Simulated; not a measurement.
**BeSe under a change: uniaxial strain ε_zz = +2.50 %**

Consider BeSe in the zinc blende structure (space group F-43m, No. 216; a = 5.178 Å). Axes: x, y, z lie along the cube axes.

The change: uniaxial strain ε_zz = +2.50 %, all other strain components held at zero; the atoms relax in the strained cell.

Computed with PBE, spin-orbit coupling left out. k-mesh 11×11×11 (Γ-centred); smearing 0.05 eV (Fermi–Dirac).

| quantity | base | changed | shift |
|---|---|---|---|
| volume per atom | 17.35 Å³ | 17.78 Å³ | +0.43 Å³ |
| space group | F-43m (No. 216) | I-4m2 (No. 119) | – |
| shortest interatomic distance | 2.242 Å | 2.261 Å | +0.019 Å |
| energy relative to the base (free energy F) | 0 meV/atom | +4.2 meV/atom | +4.2 meV/atom |
| pressure (mean of the normal stresses, compression positive) | 0.01 GPa | -1.76 GPa | -1.77 GPa |
| band gap | 2.67 eV | 2.63 eV | -0.047 eV |
| gap character | – | indirect, Γ → X | – |
| electron mass | 0.90 mₑ along k, 0.27 mₑ across (at X) | 0.90 mₑ along k, 0.28 mₑ across (at X) | – |
| valence-band top at Γ (three highest levels, from the VBM) | 0.00, 0.00, 0.00 eV | 0.00, 0.00, -0.13 eV | – |
| valley order (the lowest conduction-band minima on the path, energy above the VBM, named in the base's zone) | X along ⟨100⟩ 2.67 eV; Γ 4.22 eV | X along [010] 2.63 eV; X along [001] 2.79 eV; Γ 4.00 eV; L along [111] 4.12 eV | – |
| stress (xx, yy, zz, yz, xz, xy; compression positive) | – | (-1.10, -1.10, -3.09, 0.00, 0.00, 0.00) GPa | – |

Effective masses come from finite differences of ±0.01 Å⁻¹. Along k means along the line from Γ to the band edge. No phonon test of stability was made. Labels are those of the standard path for the cell's own space group.
